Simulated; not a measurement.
**A constructed model of the (0001) surface of hcp Hf, a pseudomorphic layer of Pt in the host's stacking (bottom of the slab: a bare face, its two planes held)**

The numbers are results of PBE (plane waves to 420 eV, PAW), not measurements.

Slab: 7 atoms, 15.3 Å thick at the start; k 13x13x1, smearing 0.1 eV, dipole-corrected; 2 atoms held, the rest relaxed; start symmetry kept, larger cells not searched; no spin, no spin-orbit, no U. It is one candidate, not shown to be the stable structure of the face.

work function of the top face: 4.50 eV
energy released by relaxation (depends on the constructed start, where the Pt layer stood 0.62 Å further out than at the end): 1.05 eV
cost: about 6 core-minutes (a rough figure)
